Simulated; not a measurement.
Consider W₂C (space group P-3m1, No. 164).

```yaml
crystal:
  lattice:
    - [3.03475, 0.00000, 0.00000]
    - [-1.51737, 2.62817, 0.00000]
    - [0.00000, 0.00000, 4.65634]
  atoms:
    - { symbol: C, position: [0.00000, 0.00000, 0.00000] }
    - { symbol: W, position: [0.33333, 0.66667, 0.25517] }
    - { symbol: W, position: [0.66667, 0.33333, 0.74483] }
```

Method: DFT with PBE-D3(BJ), PAW potentials and a 420 eV plane-wave cutoff, spin-orbit coupling left out.

Before the change:

Volume per atom: 12.38 Å³

Perturbation: the layers are restacked (two layers a cell, second turned by 180° and shifted by a/√3 one way, start P6_3mc; a/√3 is a third of the long diagonal of a hexagonal layer's cell, and shifts in brackets are in units of the in-plane vectors) and relaxed.

Starting cell:

```yaml
crystal:
  lattice:
    - [-1.51737, -2.62817, 0.00000]
    - [-1.51737, 2.62817, 0.00000]
    - [0.00000, 0.00000, -9.31267]
  atoms:
    - { symbol: W, position: [0.66667, 0.33333, 0.00000] }
    - { symbol: C, position: [0.00000, 0.00000, 0.87242] }
    - { symbol: W, position: [0.33333, 0.66667, 0.74483] }
    - { symbol: W, position: [0.66667, 0.33333, 0.50000] }
    - { symbol: C, position: [0.33333, 0.66667, 0.37242] }
    - { symbol: W, position: [0.00000, 0.00000, 0.24483] }
```

Task: Predict the new volume per atom.

Result: The volume per atom falls by 0.07 Å³ to 12.31 Å³.

Whether these cells are dynamically stable was not tested. All final runs are without spin polarisation.
